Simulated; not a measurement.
AlAs under load (space group I-4m2), PBEsol with spin-orbit coupling, rigid bands. Condition of this run: uniaxial stress zz = 1 GPa (compression positive) (the target of the relaxation). Band gap 1.14 eV, N_c = 6.33e18 cm⁻³ and N_v = 9.78e18 cm⁻³ at 300 K, conductivity masses along z (a = (0.00, 2.85, 2.80) Å; b = (2.85, 0.00, 2.80) Å; c = (2.85, 2.85, 0.00) Å) of 0.750 mₑ (electrons) and 0.456 mₑ (holes). Take k_BT = 0.02585 eV.

Problem. What built-in voltage has an abrupt junction with N_A = 1e17 and N_D = 1e18 cm⁻³, all dopants ionised?

Solution. V_bi = E_g/e − (k_BT/e) ln(N_c N_v/(N_A N_D)) = 1.14 − 0.02585 × 6.43 = 0.97 V, for the computed gap.

Problem. A film of it is 3 nm thick, with its normal along the direction named. Estimate the confinement energies in an infinite well.

Solution. ħ²π²/(2m t²) = 0.376 eV·nm²/(m/mₑ × t²) gives 55.7 meV for electrons and 91.6 meV for holes, so the gap would widen to about 1.29 eV. Finite barriers and nonparabolic bands lower this, and with several valleys or bands the heaviest mass along the normal sets the lowest level, not this average.

Problem. Find the intrinsic carrier density and the intrinsic Fermi level.

Solution. n_i = √(N_c N_v) exp(−E_g/2k_BT) = 7.87e18 × exp(−22.05) = 2.1e9 cm⁻³. The level lies (k_BT/2) ln(N_v/N_c) = 6 meV from mid-gap (positive towards the conduction band). Each 0.1 eV added to the gap lowers n_i by a factor of 6.9.

Rigid bands with the computed gap; masses take one relaxation time for all states.
